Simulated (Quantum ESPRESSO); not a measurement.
A zone-centre phonon calculation of Sc (P6_3/mmc, 2 atoms in the cell) with Quantum ESPRESSO.

Method: PBE, SSSP 1.1.2 efficiency (PBE) pseudopotentials (plane waves; Quantum ESPRESSO).

```
Sc
1.0
    1.65996    -2.87514     0.00000
    1.65996     2.87514     0.00000
    0.00000     0.00000     5.28581
Sc
2
Cartesian
  1.65996   0.95838   1.32145
  1.65996  -0.95838   3.96436
```

Reference input (self-consistent single point, DFT, PBE, plane waves, SSSP 1.1.2 efficiency (PBE) pseudopotentials): ecutwfc = 60 Ry; occupations = smearing; smearing = fd; degauss = 0.0073499 Ry; potentials = {Sc: Sc_ONCV_PBE-1.0.oncvpsp.upf}; K_POINTS = automatic 9 9 5 0 0 0; conv_thr = 1e-11 Ry. This run's input differs from it in these lines:

```diff
@@ -12,3 +12,3 @@
    ntyp = 1
-   ecutwfc = 60
+   ecutwfc = 30
    occupations = 'smearing'
```

Step 2 (dynmat.x):

```fortran
&INPUT
   fildyn = 'dyn.G'
   asr = 'crystal'
/
```

Output, abridged:

Output of step 1:

```
     Self-consistent Calculation

     iteration #  1     ecut=    30.00 Ry     beta= 0.70

     Threshold (ethr) on eigenvalues was too large:
     Diagonalizing with lowered threshold

     total energy              =    -183.70935845 Ry
     estimated scf accuracy    <       0.02970983 Ry

     iteration #  2     ecut=    30.00 Ry     beta= 0.70

     total energy              =    -183.71710123 Ry
     estimated scf accuracy    <       0.00289518 Ry

     iteration #  3     ecut=    30.00 Ry     beta= 0.70

     total energy              =    -183.71757978 Ry
     estimated scf accuracy    <       0.00007354 Ry

   [... 5 blocks of this kind left out ...]

     iteration #  9     ecut=    30.00 Ry     beta= 0.70

     total energy              =    -183.71761933 Ry
     estimated scf accuracy    <          1.0E-10 Ry

     iteration # 10     ecut=    30.00 Ry     beta= 0.70
     End of self-consistent calculation

     the Fermi energy is     9.2095 ev

!    total energy              =    -183.71761933 Ry
     estimated scf accuracy    <          3.1E-12 Ry
     smearing contrib. (-TS)   =      -0.00942077 Ry
     internal energy E=F+TS    =    -183.70819856 Ry

     convergence has been achieved in  10 iterations

     Forces acting on atoms (cartesian axes, Ry/au):

     atom    1 type  1   force =     0.00000000    0.00000000    0.00000000
     atom    2 type  1   force =     0.00000000    0.00000000    0.00000000

     Total force =     0.000000     Total SCF correction =     0.000000

          total   stress  (Ry/bohr**3)                   (kbar)     P=      -60.09
  -0.00037990  -0.00000000   0.00000000          -55.88       -0.00        0.00
  -0.00000000  -0.00037990   0.00000000           -0.00      -55.88        0.00
   0.00000000   0.00000000  -0.00046574            0.00        0.00      -68.51

   JOB DONE.
```

Output of step 2:

```
     diagonalizing the dynamical matrix ...

 q =      0.00000000     0.00000000     0.00000000
 **************************************************************************
     freq (    1) =      -0.000000 [THz] =      -0.000003 [cm-1]
 (  0.699934   0.000000    -0.099711   0.000000    -0.012246   0.000000   )
 (  0.699934   0.000000    -0.099711   0.000000    -0.012246   0.000000   )
     freq (    2) =       0.000000 [THz] =       0.000001 [cm-1]
 ( -0.090059   0.000000    -0.584598   0.000000    -0.387472   0.000000   )
 ( -0.090059   0.000000    -0.584598   0.000000    -0.387472   0.000000   )
     freq (    3) =       0.000000 [THz] =       0.000002 [cm-1]
 ( -0.044514   0.000000    -0.385101   0.000000     0.591367   0.000000   )
 ( -0.044514   0.000000    -0.385101   0.000000     0.591367   0.000000   )
     freq (    4) =       4.310530 [THz] =     143.783799 [cm-1]
 ( -0.679633   0.000000    -0.195191   0.000000    -0.000000   0.000000   )
 (  0.679633  -0.000000     0.195191   0.000000    -0.000000   0.000000   )
     freq (    5) =       4.310530 [THz] =     143.783799 [cm-1]
 (  0.195191   0.000000    -0.679633   0.000000    -0.000000   0.000000   )
 ( -0.195191   0.000000
     Polarizability (A^3 units)
     multiply by 1.000000 for Clausius-Mossotti correction
         0.000000    0.000000    0.000000
         0.000000    0.000000    0.000000
         0.000000    0.000000    0.000000

     IR activities are in (D/A)^2/amu units

# mode   [cm-1]    [THz]      IR
    1     -0.00   -0.0000    0.0000
    2      0.00    0.0000    0.0000
    3      0.00    0.0000    0.0000
    4    143.78    4.3105    0.0000
    5    143.78    4.3105    0.0000
    6    220.05    6.5968    0.0000

   JOB DONE.
```

The run converged in 10 iterations. 

Summary of the result:
- Free energy E − TS: -2499.6055 eV
- Fermi level (on the code's own zero): 9.21 eV
- Pressure: -6.01 GPa (mostly an artefact of the low cutoff: the same cell gives -0.94 GPa at 60 Ry)
- Zone-centre frequencies (cm⁻¹; negative means imaginary): 0, 0, 0, 144, 144, 220

The starting cell has typed, rounded lattice constants, without a prior relaxation at this level. Its lattice was rescaled by up to half a per cent.
